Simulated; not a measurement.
```xyz
12
Lattice="7.9973 0.0326 -0.0084 0.0209 5.0637 0.0623 -0.0100 0.1161 9.4484" Properties=species:S:1:pos:R:3 pbc="T T T"
Sr     7.8451     3.9447     7.8254
Sr     0.1631     1.2678     1.6770
Sr     4.1558     1.3410     3.0752
Sr     3.8524     3.8714     6.4272
Sr     5.2115     1.3818     8.7271
Sr     2.7967     3.8307     0.7753
Sr     6.7900     3.8635     4.0295
Sr     1.2182     1.3489     5.4729
Si     2.0193     1.4200     8.4895
Si     5.9889     3.7924     1.0129
Si     1.9872     3.8914     3.7938
Si     6.0210     1.3210     5.7086
```

No spin polarisation.

Computed with PBEsol, no spin-orbit coupling. k-mesh 4×5×3 (Γ-centred); smearing 0.05 eV (Fermi–Dirac).

Q: Predict the electron mass, space group and valence-band top at Γ.

A: The electron mass is 0.44 mₑ along x, 0.055 mₑ along y, 0.58 mₑ along z (at Γ), the space group is P-1 (No. 2) and the valence-band top at Γ (three highest levels, from the VBM) is 0.00, -0.11, -0.51 eV.

The levels and masses belong to the bands next to the band gap. The cells carry an imposed strain or load. Effective masses come from finite differences of ±0.01 Å⁻¹. Whether these cells are dynamically stable was not tested. The cell was made from Sr$_{2}$Si (space group Pnma, No. 62) by this change: strain tensor (xx, yy, zz, yz, xz, xy) = (+0.50, −0.51, −0.33, +1.23, −0.11, +0.41) %.
